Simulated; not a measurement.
Start from KF in the rock salt structure (space group Fm-3m, No. 225; a = 5.421 Å). Axes: x, y, z lie along the cube axes.

Level of theory: PBE (PAW, without spin-orbit coupling).

For the base:

```
Property                            Value
-----------------------------  ----------
Shortest interatomic distance  5.122 bohr
Band gap                          5.96 eV
```

It is then changed as follows: biaxial strain +3.00 %, plane normal [001], relaxed out of plane (Cartesian); in-plane vectors clamped, the third vector and the atoms free.

Q: What happens to the out-of-plane strain, shortest interatomic distance and band gap?

A: The out-of-plane strain amounts to -1.34 %; the shortest interatomic distance falls by 0.069 bohr, from 5.122 bohr to 5.053 bohr; the band gap falls by 0.26 eV to 5.70 eV.

Whether these cells are dynamically stable was not tested.
